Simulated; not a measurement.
Given:

```
CELL_PARAMETERS angstrom
      0.00934     2.72495     2.71031
      2.72495     0.00934     2.71031
      2.73429     2.73429     0.00000
ATOMIC_POSITIONS crystal
  Si 0.24954 0.24954 0.25046
  Si 0.00046 0.00046 0.99954
```

Method: PBEsol with spin-orbit coupling, rigid bands (plane waves, PAW). Condition of this run: uniaxial stress along [110] of -1 GPa (compression positive) (the target of the relaxation). Cell: cell and atoms relaxed with PBEsol, then loaded as said.

Problem. Predict the electron conductivity mass at 300 K, as the diagonal elements of n e² τ σ⁻¹ (σ is the full conductivity tensor).

Solution. 0.23 (x), 0.23 (y), 0.59 (z) mₑ.

Problem. What conductivity effective mass, defined in the same way, do dilute holes have at 300 K?

Solution. 0.41 (x), 0.41 (y), 0.34 (z) mₑ.

Problem. And the band gap?

Solution. 0.40 eV at this level; semilocal functionals usually fall short of the measured gap.

Rigid bands, one relaxation time for all states, no polarons. Stress along [110] also gives the mass tensors an xy element, so x and y aren't principal axes: those are [110], [1-10] and z.
